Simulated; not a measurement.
Data:

End structure of a constructed model of the (111) surface of diamond, (√3x√3)R30° Ag adatom at H3 (bottom of the slab: 3 H on 3 bottom sites):

```
CELL_PARAMETERS angstrom
      3.78820     2.18712     0.00000
     -3.78820     2.18712     0.00000
      0.00000     0.00000    26.00000
ATOMIC_POSITIONS crystal
  C  0.00000 0.00000 0.35840
  C  0.33333 0.66667 0.35840
  C  0.66667 0.33333 0.35840
  C  0.00000 0.66667 0.37823
  C  0.33333 0.33333 0.37823
  C  0.66667 0.00000 0.37823
  C  0.00000 0.66658 0.43772
  C  0.33325 0.33333 0.43772
  C  0.66675 0.00008 0.43772
  C  0.00000 0.33333 0.45758
  C  0.33333 0.00000 0.45739
  C  0.66667 0.66667 0.45739
  C  0.00000 0.33333 0.51758
  C  0.33333 0.00000 0.51713
  C  0.66667 0.66667 0.51713
  C  0.00000 0.99768 0.53650
  C  0.33565 0.66898 0.53650
  C  0.66435 0.33333 0.53650
  C  0.00000 0.99776 0.59891
  C  0.33558 0.66891 0.59891
  C  0.66442 0.33333 0.59891
  C  0.00000 0.66315 0.61420
  C  0.32982 0.33333 0.61420
  C  0.67018 0.00351 0.61420
  H  0.00000 0.99986 0.31586
  H  0.33347 0.66681 0.31586
  H  0.66653 0.33333 0.31586
  Ag 0.00000 0.33333 0.69008
```

Slab: 28 atoms, 9.6 Å thick at the start with caps and adatoms (thin: gaps and levels are the slab's own); k 7x7x1, smearing 0.025 eV, dipole-corrected; 6 atoms held, the rest relaxed; held to the start's symmetry, so lower structures may exist; no spin (no spin-polarised run to compare, though such a face may carry moments), no spin-orbit, no U. The slab shows no gap on its mesh. In PBE it lies 0.04 eV a 1x1 cell over the lowest computed structure of the same composition ((√3x√3)R30° Ag adatom at T4).

**Question.** Estimate the work function of the top face that PBE returns for this input.

**Answer.** 4.20 eV
